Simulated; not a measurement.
ZnCu2SnSe4: element substitutions

Consider ZnCu$_{2}$SnSe$_{4}$ (space group I-4, No. 82; a = 5.699 Å, c = 11.382 Å).

Each row replaces one element on all its sites; cell and atoms are relaxed.

Method: Kohn–Sham DFT with the r2SCAN functional, run with PAW and 500 eV plane waves, no spin-orbit coupling.

Task: Only one of these keeps a band gap. Which?
A) Sn → Pt
B) Sn → Be
C) Se → Br

Result: C, Se → Br. Computed: Sn → Be: zero; Se → Br: 0.30 eV; Sn → Pt: zero

Whether these cells are dynamically stable was not tested. As relaxed here, BeZnCu2Se4, ZnCu2SnBr4 and ZnCu2PtSe4 are hypothetical phases, not in the database extracts checked. No Hubbard U is applied. All final runs are without spin polarisation. ZnCu2SnBr4 changed shape or symmetry markedly on relaxing and may have left the parent's structure type. ZnCu2PtSe4 has a high density of states at the Fermi level and may be magnetic at this level. A zero or small gap of ZnCu2SnSe4 can be the functional's error rather than a property of the material.
